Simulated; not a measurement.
Base system: SnS2 in the CdI2 type structure (space group P-3m1, No. 164; a = 3.669 Å, c = 5.806 Å; layered, stacked along the Cartesian z axis). Axes: x lies along a and z along c of the hexagonal cell.

Computed with PBE-D3(BJ), PAW, 420 eV (scalar-relativistic without spin-orbit coupling).

Base values:

```
Property                        Result
-----------------------------  -------
Shortest interatomic distance  2.583 Å
```

Now apply this change: tensor shear ε_xy = +0.94 % (engineering shear γ = 0.0188), atoms relaxed at fixed cell.

Task: What does the calculation give for the stress, shortest interatomic distance and energy relative to the base after the change?

Result: The stress (xx, yy, zz, yz, xz, xy; compression positive) amounts to (0.00, 0.04, 0.00, 0.00, 0.02, -0.88) GPa; the shortest interatomic distance decreases by 0.012 Å, from 2.583 Å to 2.571 Å; the energy goes up by 1.2 meV/atom.

The cells carry an imposed strain or load. Whether these cells are dynamically stable was not tested.
